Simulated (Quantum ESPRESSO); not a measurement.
**Worked example: self-consistent single point of LaAlH₆ (R-3m, 8 atoms in the cell) in Quantum ESPRESSO**

Method of the run: PBEsol, GBRV 1.5 ultrasoft (PBESOL) pseudopotentials (plane waves; Quantum ESPRESSO).

The input file:

```fortran
&CONTROL
 calculation = 'scf'
 prefix = 'LaAlH6'
 outdir = './out'
 pseudo_dir = './'
 tprnfor = .true.
 tstress = .true.
/
&SYSTEM
 ibrav = 0
 nat = 8
 ntyp = 3
 ecutwfc = 40
 ecutrho = 200
 occupations = 'fixed'
 nbnd = 14
/
&ELECTRONS
 conv_thr = 1.0d-10
 mixing_beta = 0.5
/
ATOMIC_SPECIES
La   138.9055  la_pbesol_v1.uspp.F.UPF
Al    26.9815  al_pbesol_v1.uspp.F.UPF
H      1.0080  h_pbesol_v1.4.uspp.F.UPF
ATOMIC_POSITIONS {crystal}
La    0.500000000    0.500000000    0.500000000
Al    0.000000000    0.000000000    0.000000000
H     0.939950000    0.291830000    0.291830000
H     0.060050000    0.708170000    0.708170000
H     0.291830000    0.939950000    0.291830000
H     0.708170000    0.060050000    0.708170000
H     0.291830000    0.291830000    0.939950000
H     0.708170000    0.708170000    0.060050000
K_POINTS {automatic}
6 6 6  0 0 0
CELL_PARAMETERS {angstrom}
   3.274289816     1.890412106     2.107616000
  -3.274289816     1.890412106     2.107616000
   0.000000000    -3.780824213     2.107616000
```

Output, abridged:

```
     Message from routine setup:
     using ibrav=0 with symmetry is DISCOURAGED, use correct ibrav instead
     G-vector sticks info
     --------------------
     sticks:   dense  smooth     PW     G-vecs:    dense   smooth      PW
     Sum        1059     845    267                25289    18095    3219

     bravais-lattice index     =            0
     lattice parameter (alat)  =       8.1798  a.u.
     unit-cell volume          =     528.2177 (a.u.)^3
     number of atoms/cell      =            8
     number of atomic types    =            3
     number of electrons       =        20.00
     number of Kohn-Sham states=           14
     kinetic-energy cutoff     =      40.0000  Ry
     charge density cutoff     =     200.0000  Ry
     scf convergence threshold =      1.0E-10
     mixing beta               =       0.5000
     number of iterations used =            8  plain     mixing
     Exchange-correlation= SLA  PW   PSX  PSC
                           (   1   4  10   8   0   0   0)

     crystal axes: (cart. coord. in units of alat)
               a(1) = (   0.756434   0.436727   0.486906 )
               a(2) = (  -0.756434   0.436727   0.486906 )
               a(3) = (   0.000000  -0.873454   0.486906 )

     reciprocal axes: (cart. coord. in units 2 pi/alat)
               b(1) = (  0.660997  0.381627  0.684595 )
               b(2) = ( -0.660997  0.381627  0.684595 )
               b(3) = (  0.000000 -0.763253  0.684595 )

     ./la_pbesol_v1.uspp.F.UPF
     Pseudo is Ultrasoft + core correction, Zval = 11.0
     Using radial grid of  995 points,  8 beta functions with:
     Q(r) pseudized with  8 coefficients,  rinner =    1.700   1.700   1.700
                                                       1.700   1.700   1.700
                                                       1.700

     ./al_pbesol_v1.uspp.F.UPF
     Pseudo is Ultrasoft + core correction, Zval =  3.0
     Using radial grid of  893 points,  3 beta functions with:
     Q(r) pseudized with  8 coefficients,  rinner =    0.900   0.900   0.900
                                                       0.900   0.900

     ./h_pbesol_v1.4.uspp.F.UPF
     Pseudo is Ultrasoft, Zval =  1.0
     Using radial grid of  615 points,  2 beta functions with:
     Q(r) pseudized with  8 coefficients,  rinner =    0.700

     atomic species   valence    mass     pseudopotential
     La               11.00   138.90550     La( 1.00)
     Al                3.00    26.98150     Al( 1.00)
     H                 1.00     1.00800     H ( 1.00)

     12 Sym. Ops., with inversion, found

   Cartesian axes

     site n.     atom                  positions (alat units)
         1        La     tau(   1) = (   0.0000000  -0.0000000   0.7303591  )
         2        Al     tau(   2) = (   0.0000000   0.0000000   0.0000000  )
         3        H      tau(   3) = (   0.4902598   0.2830516   0.7418550  )
         4        H      tau(   4) = (  -0.4902598  -0.2830516   0.7188633  )
         5        H      tau(   5) = (  -0.4902598   0.2830516   0.7418550  )
         6        H      tau(   6) = (   0.4902598  -0.2830516   0.7188633  )
         7        H      tau(   7) = (   0.0000000  -0.5661032   0.7418550  )
         8        H      tau(   8) = (   0.0000000   0.5661032   0.7188633  )

     number of k points=    32
                       cart. coord. in units 2pi/alat
        k(    1) = (   0.0000000   0.0000000   0.0000000), wk =   0.0092593
        k(    2) = (   0.0000000  -0.1272088   0.1140991), wk =   0.0555556
        k(    3) = (   0.0000000  -0.2544177   0.2281982), wk =   0.0555556
   [... 29 lines left out ...]

     Dense  grid:    25289 G-vectors     FFT dimensions: (  40,  40,  40)

     Smooth grid:    18095 G-vectors     FFT dimensions: (  36,  36,  36)

     Initial potential from superposition of free atoms

     starting charge      19.9682, renormalised to      20.0000

     negative rho (up, down):  7.696E-02 0.000E+00

     Self-consistent Calculation

     iteration #  1     ecut=    40.00 Ry     beta= 0.50
     Davidson diagonalization with overlap
     ethr =  1.00E-02,  avg # of iterations =  2.0

     negative rho (up, down):  7.127E-02 0.000E+00

     total energy              =    -115.94270104 Ry
     estimated scf accuracy    <       0.31926419 Ry

     iteration #  2     ecut=    40.00 Ry     beta= 0.50
     Davidson diagonalization with overlap
     ethr =  1.60E-03,  avg # of iterations =  1.9

     negative rho (up, down):  6.363E-02 0.000E+00

     total energy              =    -115.94923576 Ry
     estimated scf accuracy    <       0.03706096 Ry

     iteration #  3     ecut=    40.00 Ry     beta= 0.50
     Davidson diagonalization with overlap
     ethr =  1.85E-04,  avg # of iterations =  3.8

     negative rho (up, down):  6.175E-02 0.000E+00

     total energy              =    -115.95928349 Ry
     estimated scf accuracy    <       0.00699806 Ry

   [... 10 blocks of this kind left out ...]

     iteration # 14     ecut=    40.00 Ry     beta= 0.50
     Davidson diagonalization with overlap
     ethr =  1.31E-12,  avg # of iterations =  5.6

     negative rho (up, down):  5.635E-02 0.000E+00

     total energy              =    -115.95873605 Ry
     estimated scf accuracy    <          1.1E-10 Ry

     iteration # 15     ecut=    40.00 Ry     beta= 0.50
     Davidson diagonalization with overlap
     ethr =  5.34E-13,  avg # of iterations =  2.1

     negative rho (up, down):  5.635E-02 0.000E+00

     End of self-consistent calculation

          k = 0.0000 0.0000 0.0000 (  2271 PWs)   bands (ev):

   -25.9662  -9.7416  -9.5063  -9.5063  -2.4703   3.0642   3.0642   3.5310
     3.5310   3.5961   7.5579   8.9052   9.0113   9.0680

          k = 0.0000-0.1272 0.1141 (  2262 PWs)   bands (ev):

   -25.9624  -9.7778  -9.5605  -9.5018  -2.1784   2.3676   2.7869   3.2757
     3.9737   4.0248   8.0188   8.6387   8.9673   9.0347

   [... 30 blocks of this kind left out ...]

     highest occupied, lowest unoccupied level (ev):     5.3107    7.5579

!    total energy              =    -115.95873605 Ry
     estimated scf accuracy    <          1.1E-11 Ry

     The total energy is the sum of the following terms:
     one-electron contribution =      -5.97316836 Ry
     hartree contribution      =      10.13082732 Ry
     xc contribution           =     -57.32145577 Ry
     ewald contribution        =     -62.79493923 Ry

     convergence has been achieved in  15 iterations

     negative rho (up, down):  5.635E-02 0.000E+00

     Forces acting on atoms (cartesian axes, Ry/au):

     atom    1 type  1   force =    -0.00000000    0.00000000    0.00000000
     atom    2 type  2   force =     0.00000000    0.00000000    0.00000000
     atom    3 type  3   force =    -0.00459582   -0.00265340    0.00529742
     atom    4 type  3   force =     0.00459582    0.00265340   -0.00529742
     atom    5 type  3   force =     0.00459582   -0.00265340    0.00529742
     atom    6 type  3   force =    -0.00459582    0.00265340   -0.00529742
     atom    7 type  3   force =    -0.00000000    0.00530679    0.00529742
     atom    8 type  3   force =     0.00000000   -0.00530679   -0.00529742

     Total force =     0.018367     Total SCF correction =     0.000001

     negative rho (up, down):  5.635E-02 0.000E+00
          total   stress  (Ry/bohr**3)                   (kbar)     P=      -22.76
  -0.00014898  -0.00000000  -0.00000000          -21.92       -0.00       -0.00
  -0.00000000  -0.00014898  -0.00000000           -0.00      -21.92       -0.00
  -0.00000000  -0.00000000  -0.00016628           -0.00       -0.00      -24.46

   JOB DONE.
```

The run converged in 15 iterations.

The starting cell comes from a database of computed structures (which also holds hypothetical and non-ambient phases and stackings), without a prior relaxation at this level. Its lattice was rescaled by a random factor within 2.5 % of one.

Cost on one core of a shared machine: roughly 70 s.
